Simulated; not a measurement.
# bcc Mo (1 1 0) on Si0.875Ge0.125, ordered (0 0 1), half a monolayer of S at both interfaces (film strained to the substrate, started from cuts of the bulks and a machine-learned relaxation; slabs Ge6Si30 and Mo45S4, which can lie off the formulas)

A periodic stack without vacuum, bcc Mo (1 1 0) on Si0.875Ge0.125, ordered (0 0 1), half a monolayer of S at both interfaces (film strained to the substrate, started from cuts of the bulks and a machine-learned relaxation; slabs Ge6Si30 and Mo45S4, which can lie off the formulas): substrate slab Ge6Si30, film Mo45S4, surface cells [[-1, 1], [-1, -1]] and [[-4, -1], [-3, -3]], film strained by -5.3 and +0.5 %, outermost planes GeSi/GeSi and Mo/Mo as cut, which need not be the usual terminations and can put a slab off its formula.

The start was prepared with a machine-learned potential, and the result is one local minimum, with the in-plane cell held and forces under 0.04 eV/Å; the film can end far from its bulk form.

These are PBE (plane waves to 420 eV, PAW) values and carry that method's errors. Spin–orbit coupling is left out; the runs are not spin-polarised; PBE gaps are too small against experiment. Its k-point mesh 4×4×1, Fermi–Dirac width 0.05 eV.

```
Item                                                                                        Value
--------------------------------------------------------------------------------  ---------------
interface area                                                                            60.5 Å²
period                                                                                    24.75 Å
heights between the nearest atoms of the two slabs at the two interfaces          0.59 and 0.50 Å
Ge–Mo contacts across the interfaces within 1.22 times the sum of covalent radii  13, mean 2.86 Å
Mo–Si contacts across the interfaces within 1.22 times the sum of covalent radii  11, mean 2.71 Å
```

```yaml
crystal:
  lattice:
    - [7.77837, 0.00005, -0.17545]
    - [0.00316, 7.77813, 0.10076]
    - [-0.66656, 2.23529, 24.80483]
  atoms:
    - { symbol: Ge, position: [0.49529, 0.52569, 0.00875] }
    - { symbol: Ge, position: [0.83601, 0.02280, 0.00914] }
    - { symbol: Si, position: [0.50605, 0.01675, 0.01236] }
    - { symbol: Si, position: [0.84342, 0.53410, 0.00936] }
    - { symbol: Ge, position: [0.44691, 0.44521, 0.23393] }
    - { symbol: Ge, position: [0.96410, 0.94391, 0.23384] }
    - { symbol: Si, position: [0.44875, 0.95489, 0.23395] }
    - { symbol: Si, position: [0.96527, 0.44923, 0.23474] }
    - { symbol: Si, position: [0.44765, 0.24984, 0.06637] }
    - { symbol: Si, position: [0.91575, 0.75156, 0.06839] }
    - { symbol: Si, position: [0.44916, 0.75435, 0.06946] }
    - { symbol: Si, position: [0.90786, 0.26485, 0.06595] }
    - { symbol: Si, position: [0.68895, 0.23501, 0.12809] }
    - { symbol: Si, position: [0.19097, 0.73528, 0.11858] }
    - { symbol: Si, position: [0.18400, 0.23790, 0.11604] }
    - { symbol: Si, position: [0.69222, 0.73223, 0.12942] }
    - { symbol: Si, position: [0.69486, 0.96719, 0.18200] }
    - { symbol: Si, position: [0.19209, 0.46640, 0.17373] }
    - { symbol: Si, position: [0.19996, 0.97011, 0.17342] }
    - { symbol: Si, position: [0.70255, 0.46455, 0.18294] }
    - { symbol: Ge, position: [0.50788, 0.27965, 0.45360] }
    - { symbol: Ge, position: [0.95758, 0.78776, 0.45327] }
    - { symbol: Si, position: [0.52244, 0.95178, 0.45631] }
    - { symbol: Si, position: [0.98058, 0.45955, 0.45610] }
    - { symbol: Si, position: [0.45796, 0.17772, 0.29320] }
    - { symbol: Si, position: [0.97368, 0.67500, 0.29283] }
    - { symbol: Si, position: [0.45393, 0.68589, 0.28717] }
    - { symbol: Si, position: [0.97556, 0.18094, 0.28809] }
    - { symbol: Si, position: [0.73399, 0.16937, 0.34088] }
    - { symbol: Si, position: [0.23413, 0.66057, 0.34931] }
    - { symbol: Si, position: [0.21576, 0.16320, 0.34975] }
    - { symbol: Si, position: [0.71206, 0.65885, 0.34026] }
    - { symbol: Si, position: [0.72346, 0.89722, 0.39166] }
    - { symbol: Si, position: [0.23140, 0.39417, 0.40561] }
    - { symbol: Si, position: [0.23747, 0.89358, 0.40537] }
    - { symbol: Si, position: [0.73951, 0.39639, 0.39751] }
    - { symbol: Mo, position: [0.92140, 0.94781, 0.54964] }
    - { symbol: Mo, position: [0.58184, 0.06899, 0.54821] }
    - { symbol: Mo, position: [0.93380, 0.61782, 0.54825] }
    - { symbol: Mo, position: [0.59402, 0.73848, 0.54931] }
    - { symbol: Mo, position: [0.92614, 0.28785, 0.55018] }
    - { symbol: Mo, position: [0.25241, 0.85608, 0.51129] }
    - { symbol: Mo, position: [0.59042, 0.39942, 0.55012] }
    - { symbol: Mo, position: [0.25683, 0.51323, 0.55443] }
    - { symbol: Mo, position: [0.26133, 0.17001, 0.55450] }
    - { symbol: Mo, position: [0.77122, 0.14465, 0.64081] }
    - { symbol: Mo, position: [0.44252, 0.25940, 0.64222] }
    - { symbol: Mo, position: [0.77204, 0.81329, 0.64171] }
    - { symbol: Mo, position: [0.44070, 0.92288, 0.64042] }
    - { symbol: Mo, position: [0.77315, 0.48186, 0.64072] }
    - { symbol: Mo, position: [0.10793, 0.03337, 0.64122] }
    - { symbol: Mo, position: [0.43588, 0.59347, 0.64112] }
    - { symbol: Mo, position: [0.10421, 0.70343, 0.64045] }
    - { symbol: Mo, position: [0.10226, 0.36622, 0.64210] }
    - { symbol: Mo, position: [0.62052, 0.33939, 0.73233] }
    - { symbol: Mo, position: [0.28745, 0.45016, 0.73406] }
    - { symbol: Mo, position: [0.61834, 0.00543, 0.73341] }
    - { symbol: Mo, position: [0.28689, 0.11591, 0.73389] }
    - { symbol: Mo, position: [0.62145, 0.67191, 0.73400] }
    - { symbol: Mo, position: [0.95264, 0.22604, 0.73325] }
    - { symbol: Mo, position: [0.28583, 0.78457, 0.73341] }
    - { symbol: Mo, position: [0.95333, 0.89327, 0.73367] }
    - { symbol: Mo, position: [0.95492, 0.56049, 0.73316] }
    - { symbol: Mo, position: [0.47317, 0.53339, 0.82308] }
    - { symbol: Mo, position: [0.13416, 0.64256, 0.82679] }
    - { symbol: Mo, position: [0.46806, 0.19845, 0.82598] }
    - { symbol: Mo, position: [0.13675, 0.30913, 0.82428] }
    - { symbol: Mo, position: [0.46392, 0.86606, 0.82693] }
    - { symbol: Mo, position: [0.80308, 0.41745, 0.82612] }
    - { symbol: Mo, position: [0.13224, 0.97441, 0.82788] }
    - { symbol: Mo, position: [0.79661, 0.08320, 0.82422] }
    - { symbol: Mo, position: [0.80168, 0.75253, 0.82517] }
    - { symbol: Mo, position: [0.32203, 0.71715, 0.91645] }
    - { symbol: Mo, position: [0.98104, 0.83274, 0.92028] }
    - { symbol: Mo, position: [0.32329, 0.39912, 0.91397] }
    - { symbol: Mo, position: [0.98197, 0.49817, 0.91808] }
    - { symbol: Mo, position: [0.31368, 0.05985, 0.92360] }
    - { symbol: Mo, position: [0.65435, 0.61214, 0.91767] }
    - { symbol: Mo, position: [0.96738, 0.16545, 0.91406] }
    - { symbol: Mo, position: [0.64396, 0.27871, 0.91583] }
    - { symbol: Mo, position: [0.64636, 0.94519, 0.91824] }
    - { symbol: S, position: [0.42942, 0.60542, 0.47997] }
    - { symbol: S, position: [0.06321, 0.12964, 0.48051] }
    - { symbol: S, position: [0.15120, 0.27314, 0.98209] }
    - { symbol: S, position: [0.20041, 0.84073, 0.98868] }
```
